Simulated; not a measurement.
Input and output of a self-consistent single point for AgI (P6_3mc, 4 atoms in the cell) (unnamed code).

Method: HSE06, PAW files made with PBE (plane waves; the unnamed code).

```
CELL_PARAMETERS angstrom
      4.59707     0.00000     0.00000
     -2.29853     3.98118     0.00000
      0.00000     0.00000     7.45304
ATOMIC_POSITIONS crystal
  Ag 0.33333 0.66667 0.00098
  Ag 0.66667 0.33333 0.50098
  I  0.33333 0.66667 0.37892
  I  0.66667 0.33333 0.87892
```

Reference input (self-consistent single point, DFT, PBE, plane waves, PAW files): basis.ecutwfc = 420 eV; kpoints.mp_grid.grid = 4 4 3; hamiltonian.xc = pbe; hamiltonian.pseudopotentials = {kind: paw} (the program's default PAW files); scf.occupations.method = fixed. This run's input differs from it in these lines:

Unnamed-code input:
```diff
@@ -14,5 +14,5 @@
 kpoints:
-  mp_grid: { grid: [4, 4, 3] }
+  mp_grid: { grid: [4, 4, 2] }
 hamiltonian:
-  xc: pbe
+  xc: hse06
   pseudopotentials: { paw: { folder: ./paw }, kind: paw }
```

The program printed (abridged):

```
   [... inner SCF lines left out ...]
SCF 1 stopped early in 5 iterations: F = -30208.271155 eV  dr2 = 1.24e-4
Functional: x = pbe(κ = 0.804, μ = 0.2195149727645171) + 0.25 (exact − pbe) at short range (hse, ω = 0.20786987370883472 Å⁻¹), c = pbe(β = 0.06672455060314922); HSE06 as pw.x's `hse` composes it (authors' and Libxc's form: `xc: wpbeh`)
Exchange kernel: α = 0.2500, screened, ω = 0.2079 Å⁻¹, Wigner–Seitz truncation, v(0) = 1036.7053 eV·Å³, q-mesh 4×4×2, nearest image of the exchange supercell L = 14.91 Å, pair-density grid 24×24×36, without the augmentation charges, whose exchange [...]
   [... lines left out ...]
hybrid outer 2: dexx = +1.208e-6 eV, tail = 8.05e-8 eV, Δε = 2.06e-3 eV (about 7.31e-5 eV left of the loop's levels), ΔF = 1.09e-3 eV/Å (tail 5.45e-4)
Exchange kernel: α = 0.2500, screened, ω = 0.2079 Å⁻¹, Wigner–Seitz truncation, v(0) = 1036.7053 eV·Å³, q-mesh 4×4×2, nearest image of the exchange supercell L = 14.91 Å, pair-density grid 24×24×36, without the augmentation charges, whose exchange [...]
SCF 4 converged in 2 iterations: F = -30224.612267 eV  dr2 = 1.68e-10
hybrid outer 3: dexx = +1.316e-9 eV, tail = 4.48e-10 eV, Δε = 2.47e-4 eV (about 2.51e-5 eV left of the loop's levels), ΔF = 2.00e-5 eV/Å (tail 3.32e-5)
hybrid SCF converged: 3 outer / 13 inner (+5 warm-up), last move |dexx| = 1.32e-9 eV, tail = 4.48e-10 eV
Stability not checked (fock_operator)
Free energy (F): -30224.612267 eV
Frozen-core exchange: fock
Internal energy: -30224.612267 eV  (E = F + TS)
E sigma→0 (E₀):  -30224.612267 eV
Fermi energy:    6.156573 eV
--- Forces (eV/Å), atoms counted from 1 ---
  atom   1  Ag     0.00000000    -0.00000000     0.02161524
  atom   2  Ag    -0.00000000     0.00000000     0.02161524
  atom   3  I      0.00000000    -0.00000000    -0.02161480
  atom   4  I     -0.00000000     0.00000000    -0.02161480
--- Stress (GPa, compression-positive) ---
        1.932859       0.000000      -0.000000
        0.000000       1.932859       0.000000
        0.000000      -0.000000       1.874705
  P = ⅓ Tr σ = 1.9135 GPa (19.135 kbar)
  The stress holds the Pulay correction. Without it, at fixed plane waves, as pw.x and ABINIT print it: P = 1.8400 GPa
```

The run converged, with 18 iterations in all over 4 SCF loops. Against the reference run the pressure goes from 2.11 to 1.91 GPa, the largest force hardly changes (0.024 to 0.022 eV/Å) and the gap on the mesh goes from 1.369 to 2.533 eV.

The starting cell comes from a database of computed structures (which also holds hypothetical and non-ambient phases and stackings), without a prior relaxation at this level. Its lattice was rescaled by a random factor within 2.5 % of one. Spin-orbit coupling is off. The unnamed code's pressure includes its estimate of the finite-basis (Pulay) stress.

Cost on one core of a shared machine: roughly 40 s.
